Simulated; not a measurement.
Starting structure for the (111) surface of silicon, B on one of 1 atoms under the surface, H on every dangling bond (bottom of the slab: built like the top, H on every dangling bond, free).

```yaml
crystal:
  lattice:
    - [3.86787, 0.00000, 0.00000]
    - [-1.93394, 3.34968, 0.00000]
    - [0.00000, 0.00000, 29.50000]
  atoms:
    - { symbol: Si, position: [0.00000, 0.00000, 0.32604] }
    - { symbol: Si, position: [0.33333, 0.66667, 0.35280] }
    - { symbol: Si, position: [0.33333, 0.66667, 0.43309] }
    - { symbol: Si, position: [0.66667, 0.33333, 0.45985] }
    - { symbol: Si, position: [0.66667, 0.33333, 0.54015] }
    - { symbol: Si, position: [0.00000, 0.00000, 0.56691] }
    - { symbol: B, position: [0.00000, 0.00000, 0.64720] }
    - { symbol: Si, position: [0.33333, 0.66667, 0.67396] }
    - { symbol: H, position: [0.00000, 0.00000, 0.27587] }
    - { symbol: H, position: [0.33333, 0.66667, 0.72413] }
```

Calculation: PBE (plane waves to 420 eV, PAW).

Set-up: 10 atoms, 13.2 Å thick at the start with caps and adatoms (thin: gaps and levels are the slab's own); mesh 9x9x1; 0.025 eV smearing; dipole correction on; 2 atoms held, the rest relaxed; symmetry of the start imposed; spin-polarised, no spin-orbit, no U. Held atoms (counted from 1): 4, 5.

Which atoms move most when this structure relaxes, how far, and what energy is gained?

the energy falls by 0.62 eV. It is one candidate, not shown to be the stable structure of the face. Moves over a fifth of the largest (Å, atoms counted from 1):

| atom | Δx | Δy | Δz |
|---|---|---|---|
| Si8 | 0.00 | 0.00 | -0.42 |
| H10 | 0.00 | 0.00 | -0.40 |
| B7 | 0.00 | 0.00 | -0.26 |
| Si6 | 0.00 | 0.00 | 0.12 |

Path of the relaxation:

```json
[
 {"step": "1", "E − E_final (eV)": "0.622", "largest force component (eV/Å)": "2.227"},
 {"step": "2", "E − E_final (eV)": "0.130", "largest force component (eV/Å)": "0.937"},
 {"step": "3", "E − E_final (eV)": "0.019", "largest force component (eV/Å)": "0.692"},
 {"step": "4", "E − E_final (eV)": "0.002", "largest force component (eV/Å)": "0.137"},
 {"step": "5", "E − E_final (eV)": "0.000", "largest force component (eV/Å)": "0.043"},
 {"step": "6", "E − E_final (eV)": "0.000", "largest force component (eV/Å)": "0.006"}
]
```
